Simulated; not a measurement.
Take Ag in the fcc (Cu type) structure (space group Fm-3m, No. 225; relaxed with 0.1 eV smearing) as the base.

```xyz
1
Lattice="0.0000 2.0745 2.0745 2.0745 0.0000 2.0745 2.0745 2.0745 0.0000" Properties=species:S:1:pos:R:3 pbc="T T T"
Ag     0.0000     0.0000     0.0000
```

Cartesian axes are those of the cell as printed.

The values are results of DFT with PBE, PAW potentials and a 420 eV plane-wave cutoff, no spin-orbit coupling, earlier PAW set, not measurements.

Now apply this change: tensor shear ε_yz = +2.87 % (engineering shear γ = 0.0574), atoms relaxed at fixed cell.

Task: Predict the stress tensor and what it implies for the stiffness.

Result: Stress of the strained cell less that of the base (GPa, compression positive):
```
    0.0     0.0     0.0
    0.0     0.5    -2.4
    0.0    -2.4     0.5
```

Then −Δσ/γ with γ = 2ε = 0.0574 gives secant stiffness values (nonlinear terms included at this strain): C44 ≈ 42 GPa.

As a check, the harmonic strain energy −½ V₀ Δσ:ε is 7.7 meV/atom; the computed energy rise is 7.4 meV/atom.

Stability against distortions was not tested.
